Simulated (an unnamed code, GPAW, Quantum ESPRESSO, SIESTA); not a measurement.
# LiTaF6 (R-3, 8 atoms in the cell) computed with different codes at matched settings

Self-consistent single point.

```xyz
8
Lattice="2.5847 1.4923 4.5260 -2.5847 1.4923 4.5260 0.0000 -2.9845 4.5260" Properties=species:S:1:pos:R:3 pbc="T T T"
Li     0.0000     0.0000     6.7890
Ta     0.0000     0.0000     0.0000
F      1.0449    -1.2339     7.9478
F     -1.0449     1.2339     5.6302
F      0.5461     1.5219     7.9478
F     -0.5461    -1.5219     5.6302
F     -1.5911    -0.2880     7.9478
F      1.5911     0.2880     5.6302
```

Shared settings, as the unnamed code writes them: kpoints.mp_grid.grid = 6 6 6; scf.occupations.method = fixed. Potentials and cutoffs stand in the table.

```json
[
 {"code": "Quantum ESPRESSO", "model": "PBEsol+U, GBRV 1.5 ultrasoft (PBESOL) pseudopotentials", "pressure (GPa)": "0.02", "largest force (eV/Å)": "0.092", "gap on the mesh (eV)": "6.471", "cutoff": "40 Ry"},
 {"code": "unnamed code", "model": "PBEsol+U, PAW files made with PBE", "pressure (GPa)": "0.09", "largest force (eV/Å)": "0.169", "gap on the mesh (eV)": "6.614", "cutoff": "default"},
 {"code": "SIESTA", "model": "GGA PBEsol+U, numerical atomic orbitals DZP, PseudoDojo PBEsol standard norm-conserving potentials (rewritten from UPF to PSML)", "pressure (GPa)": "-0.11", "largest force (eV/Å)": "0.449", "gap on the mesh (eV)": "6.281", "cutoff": "grid 400 Ry"},
 {"code": "GPAW", "model": "PBEsol+U, GPAW PAW datasets PBEsol (made by gpaw-setup)", "pressure (GPa)": "–", "largest force (eV/Å)": "0.063", "gap on the mesh (eV)": "6.788", "cutoff": "950 eV"}
]
```

Hubbard term: U = 2 eV on Ta 5d, with atomic projectors in Quantum ESPRESSO and ortho-atomic ones in the unnamed code.

A dash marks a value that a program does not give, or that is left out as unsure.

Gaps are read on the mesh.

On the unnamed code's run: spin-orbit coupling is off. Spin polarisation is off. The U value is a test value. Ta is formally 5+ here, with an empty 5d shell, so a non-magnetic state is expected.

The spread over the programs that give each value: pressure within 0.20 GPa; largest force within 0.386 eV/Å; gap on the mesh within 0.507 eV.

SIESTA uses small atom-centred bases, whose incompleteness enters pressures, forces and empty levels differently from a plane-wave cutoff. The unnamed code's pressure is given at a fixed set of plane waves, as the other plane-wave codes print theirs; with its correction for the finite basis it is 0.51 GPa (the shift of 0.43 GPa shows how far the cutoff is from converged). The pressure of GPAW is left out: its cutoff lies under the one at which its stress was checked. The same U acts on different projectors in each program, which moves gaps, moments and pressures. In the force vectors, SIESTA (by 0.541) and GPAW (by 0.150) lie more than 0.08 eV/Å from the median of the plane-wave programs.

The starting cell comes from a database of computed structures (which also holds hypothetical and non-ambient phases and stackings), without a prior relaxation at this level.

Keys are those of the unnamed code.
